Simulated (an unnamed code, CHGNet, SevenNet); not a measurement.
Lattice constant a of MoGe₂ (I4/mmm, No. 139, 3 atoms in the cell; start mp-10201) at several levels of theory

No measured value is used here.

```json
[
 {"level (code)": "CHGNet 0.3.0", "value (Å)": "3.343"},
 {"level (code)": "SevenNet-0", "value (Å)": "3.341"},
 {"level (code)": "SevenNet-l3i5", "value (Å)": "3.342"},
 {"level (code)": "LDA (unnamed code)", "value (Å)": "3.276"},
 {"level (code)": "PBE (unnamed code)", "value (Å)": "3.336"},
 {"level (code)": "PBEsol (unnamed code)", "value (Å)": "3.297"},
 {"level (code)": "PBE-D3(BJ) (unnamed code)", "value (Å)": "3.298"},
 {"level (code)": "r²SCAN (unnamed code)", "value (Å)": "3.319"},
 {"level (code)": "r²SCAN+rVV10 (unnamed code)", "value (Å)": "3.309"}
]
```

CHGNet 0.3.0, SevenNet-0, SevenNet-l3i5, LDA, PBE, PBEsol, PBE-D3(BJ), r²SCAN, r²SCAN+rVV10: the relaxation could not lower the start's symmetry, so the cell can be a saddle point above a distorted one. Cutoffs differ between the levels. The unnamed code's density-functional and Hartree–Fock values are scalar-relativistic unless marked +SOC, with PAW data made under PBE.

Machine-learned potentials (CHGNet 0.3.0, SevenNet-0, SevenNet-l3i5) are trained on DFT data: a solid inside that data is no test of them.

A start named mp-… is a Materials Project structure, which need not be a measured phase.

The unnamed code is a program for electronic structure.
